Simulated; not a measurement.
# How the smallest direct gap on the k points sampled of BN (P6₃/mmc, No. 194, 4 atoms in the cell; start mp-7991) moves with the method

No measured value is used here. The crystal is a layered BN with nitrogen directly above nitrogen in neighbouring layers, not the usual stacking of hexagonal BN (boron above nitrogen), which has the same space group.

Task: Put these levels in order of the smallest direct gap on the k points sampled that they give for BN (P6₃/mmc, No. 194, 4 atoms in the cell; start mp-7991), smallest first: HSE06, PBE0, r²SCAN0.

Result: HSE06 (5.91 eV), PBE0 (6.67 eV), r²SCAN0 (7.09 eV)

At these levels the smallest gap is indirect and lower: HSE06 5.39, PBE0 6.13, r²SCAN0 6.20 eV. Computed values are for a static lattice.  Values are at the PBEsol cell. Cutoffs differ between the levels. The program's density-functional and Hartree–Fock values are scalar-relativistic unless marked +SOC, with PAW data made under PBE.

A start named mp-… is a Materials Project structure, which need not be a measured phase.
